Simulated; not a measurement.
The reference is Li2Se in the anti-fluorite structure (space group Fm-3m, No. 225; a = 6.006 Å). Axes: x, y, z lie along the cube axes.

Now apply this change: compressive biaxial strain of 0.50 % in the plane normal to [001], as in epitaxy on a mismatched substrate; the out-of-plane cell vector and the atoms relax.

All numbers come from plane-wave PAW DFT at the PBE level (unnamed code 420 eV), spin-orbit coupling left out.

### Question
Give the band edges at the high-symmetry points of the new zone, measured from its valence-band maximum.

### Answer
| point | valence edge (eV) | conduction edge (eV) |
|---|---|---|
| Γ | 0.00 | 3.40 |
| X | -1.47 | 2.96 |
| P | -1.78 | 5.12 |
| N | -0.52 | 5.12 |
| M | -1.43 | 2.99 |
| S | -1.15 | 4.16 |
| S₀ | -1.15 | 4.16 |
| R | -1.77 | 5.16 |
| G | -1.77 | 5.16 |

The gap is 2.96 eV, indirect, Γ → X.

No phonon test of stability was made. k-point labels follow each cell's own Brillouin zone.
